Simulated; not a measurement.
Output of an unnamed-code run (abridged):

```
WARN basis.ecutwfc = 420 eV, the default
WARN dft: RAYON_NUM_THREADS=1 ignored (pool sized by the plan → 1); use --threads N
Pseudopotentials: kind: paw
Pseudopotential: La, paw, valence charge 11
Crystal: 2 atoms, lattice volume = 74.800 Å³
Basis set: ecut = 420 eV, 1473 PW (Γ), exchange–correlation on 54×54×90 points (8 copies of the dense FFT grid, shifted against one another)
Bands: 15, of which v1, the nominal top of the filled ones, is band 11 counted from 1 (10 counted from 0)
Symmetry: 2 space group operations
Space group: P-1 (ITA 2), of the structure as read, at distance tolerance 4.2e-5 Å
k-points: 304 of 600
Initial density: superposition of atomic densities (neutral atoms: chi_scale 0, normalization atom), corrected by the library's trained network
Initial wavefunctions: pseudopotential atomic-orbital guess
Eigensolver: davidson
Functional: x = pbe(κ = 0.804, μ = 0.2195149727645171), c = pbe(β = 0.06672455060314922)
SCF iter   1: F=—  HF=-12500.139715 eV  |F-HF|=—  |Δ(HF+E_count)|=         —  Δρ=2.72e-3  dr2=4.55e-3  ethr=1.77e-3  ⟨swp⟩=5.8  Hψ=24268  notcnv=0
all-band conjugate gradients solve this SCF's bands
preconditioner: auto → Kerker (q_TF=auto, 2.225 Å⁻¹)
SCF iter   2: F=—  HF=-12500.140191 eV  |F-HF|=—  |Δ(HF+E_count)|=   4.76e-4  Δρ=1.61e-3  dr2=1.51e-3  ethr=2.07e-5  ⟨swp⟩=2.0  Hψ=9671  notcnv=0  defer=1
SCF iter   3: F=—  HF=-12500.141125 eV  |F-HF|=—  |Δ(HF+E_count)|=   9.34e-4  Δρ=2.46e-4  dr2=4.47e-5  ethr=6.88e-6  ⟨swp⟩=2.8  Hψ=8339  notcnv=0  defer=1
SCF iter   4: F=—  HF=-12500.141124 eV  |F-HF|=—  |Δ(HF+E_count)|=   3.50e-7  Δρ=6.43e-5  dr2=4.10e-6  ethr=2.03e-7  ⟨swp⟩=2.5  Hψ=8050  notcnv=0  defer=2
SCF iter   5: F=—  HF=-12500.141124 eV  |F-HF|=—  |Δ(HF+E_count)|=   1.20e-7  Δρ=1.69e-5  dr2=2.61e-7  ethr=1.86e-8  ⟨swp⟩=1.6  Hψ=5178  notcnv=0  defer=3
SCF iter   6: F=-12500.141124 eV  HF=-12500.141124 eV  |F-HF|=8.37e-10  |Δ(HF+E_count)|=   3.74e-8  Δρ=2.81e-6  dr2=7.08e-9  ethr=4.55e-10  ⟨swp⟩=8.4  Hψ=23190  notcnv=0
SCF 1 converged in 6 iterations: F = -12500.141124 eV  dr2 = 7.08e-9
SCF converged after 6 iterations
Free energy (F): -12500.141124 eV
Harris-Foulkes:  -12500.141124 eV  (|F-HF|=8.37e-10)
Internal energy: -12500.122752 eV  (E = F + TS)
E sigma→0 (E₀):  -12500.131938 eV
Entropy (-TS):   -0.018372 eV (-9.186 meV/atom)
Fermi energy:    10.939826 eV
--- Per-component energies (eV) ---
  E_band       = -92.664895
  E_kinetic    = 385.589037
  E_local      = -674.782070  (includes V_loc(G=0)·N_el)
  E_nonlocal   = 189.312597
  E_hartree    = 213.756598
  E_xc         = -278.355133
  E_vxc        = -294.736178  (∫ρ·V_xc dr)
  E_paw        = -10831.651851  (= ΣΔE_a)
  E_vpaw       = -125.560915  (= ΣTr[D̂ρ^β])
  E_aug_tail   = -0.000000  (compensation charges beyond the density's cutoff)
  E_ewald      = -1503.991930
  E_smearing   = -0.018372  (= −TS)
  E_closure    = -0.000000  (closes the sum)
  Σ components = -12500.141124   (vs F -12500.141124, Δ=0.00e0)
--- Forces (eV/Å), atoms counted from 1 ---
  atom   1  La    -0.01474733     0.01651547     0.10044626
  atom   2  La     0.01474733    -0.01651547    -0.10044626
  max |Σ_I F_I| component: 0.00e0 eV/Å
--- Stress (GPa, compression-positive) ---
        0.138714      -0.034809      -0.027064
       -0.034809       0.065814       0.028933
       -0.027064       0.028933       0.030130
  P = ⅓ Tr σ = 0.0782 GPa (0.782 kbar)
  The stress holds the Pulay correction. Without it, at fixed plane waves, as pw.x and ABINIT print it: P = 0.0746 GPa
--- Band table (eV; the first three rows and the last of 304) ---
  k-point 0: bands = ["-21.9276", "-21.7296", "-6.2629", "-5.1031", "-5.0810", "-4.9199", "-4.9022", "-4.8801", "7.7328", "9.1864", "11.9736", "12.2360", "12.2582", "12.3822", "12.4716"]
  k-point 1: bands = ["-21.9152", "-21.7428", "-6.1815", "-5.0908", "-5.0708", "-4.9838", "-4.9304", "-4.9152", "7.9405", "9.2265", "11.9016", "12.2293", "12.2451", "12.2478", "12.3018"]
  k-point 2: bands = ["-21.8816", "-21.7779", "-5.9549", "-5.2560", "-5.0556", "-5.0431", "-4.9586", "-4.9505", "8.4753", "9.2672", "11.5724", "11.9074", "12.2447", "12.2459", "12.2559"]
  k-point 303: bands = ["-21.7093", "-21.7002", "-6.2256", "-6.2045", "-5.2704", "-5.2405", "-5.2204", "-5.2097", "9.2286", "9.2807", "10.4832", "10.6298", "12.4358", "12.4767", "12.6004"]
```

The structure:

```xyz
2
Lattice="3.7610 0.0000 0.0000 -1.8805 3.2571 0.0000 0.0000 0.0000 6.1063" Properties=species:S:1:pos:R:3 pbc="T T T"
La     0.0213     2.1493     1.4893
La     1.8592     1.1078     4.6170
```

Task: Write an input that gives this output.

Result: Other spellings and defaults could give the same log, and not every line can be read from it. The input that was run (DFT, PBE, plane waves, default PAW files):

Unnamed-code input:
```yaml
crystal:
  lattice:
    - [3.760953, 0.000000, 0.000000]
    - [-1.880476, 3.257080, 0.000000]
    - [0.000000, 0.000000, 6.106260]
  atoms:
    - { symbol: La, position_ang: [0.021269, 2.149275, 1.489298] }
    - { symbol: La, position_ang: [1.859208, 1.107805, 4.616962] }
kpoints:
  mp_grid:
    grid: [10, 10, 6]
hamiltonian:
  xc: pbe
  pseudopotentials:
    kind: paw
scf:
  occupations:
    method: gaussian
    width: 0.0073 Ry
output:
  forces: true
  eigenvalues: true
  stress: true
```

The starting cell was generated: these elements placed on a structure prototype, without a prior relaxation; it need not be a known phase or ordering of this composition. Its atoms were displaced at random from the sites of space group no. 194. The unnamed code's pressure includes its estimate of the finite-basis (Pulay) stress.

The unnamed code is a quantum-chemistry and plane-wave program.
